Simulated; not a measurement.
# A short convergence ladder for KCl (I4mm, 2 atoms in the cell)

```yaml
crystal:
  lattice:
    - [0.00000, 3.13557, 3.13557]
    - [3.13557, 0.00000, 3.13557]
    - [3.13557, 3.13557, 0.00000]
  atoms:
    - { symbol: K, position: [0.00797, 0.00797, 0.99203] }
    - { symbol: Cl, position: [0.50000, 0.50000, 0.50000] }
```

Base method: PBE (plane waves, PAW).

Base settings: basis.ecutwfc = 420 eV; kpoints.mp_grid.grid = 7 7 7; hamiltonian.xc = pbe; hamiltonian.pseudopotentials = {kind: paw} (the program's default PAW files); scf.occupations.method = fermi_dirac; scf.occupations.width = 0.02 eV.

**The width of Fermi-Dirac smearing**

The mesh stays at the base's, so the ladder's end is converged at best in this setting alone.

Only quantities that move along the ladder and can be compared are tabulated.

| scf.occupations.width | free energy less the last step's (meV/atom) | pressure (GPa) | gap on the mesh (eV) |
|---|---|---|---|
| 1 eV | -98.62 | 1.78 | 5.295 |
| 0.5 eV | -1.30 | 1.01 | 5.228 |
| 0.2 eV | 0.00 | 0.98 | 5.226 |
| 0.1 eV | 0.00 | 0.98 | 5.226 |

Widest scf.occupations.width that holds the gap on the mesh within 0.05 eV of the last step, with all finer ones: 0.5 eV; the step before is off by 0.069 eV.

Widest scf.occupations.width that holds the pressure within 0.2 GPa of the last step, with all finer ones: 0.5 eV; the step before is off by 0.79 GPa.

Widest scf.occupations.width that holds the free energy within 1 meV/atom of the last step, with all finer ones: 0.2 eV; the step before is off by 1.3 meV/atom.

On the base run: the starting cell has typed, rounded lattice constants, without a prior relaxation at this level. Its lattice was rescaled by up to half a per cent. One atom was moved a little off its site on purpose. The program's pressure includes its estimate of the finite-basis (Pulay) stress.

Keys are those of the program.
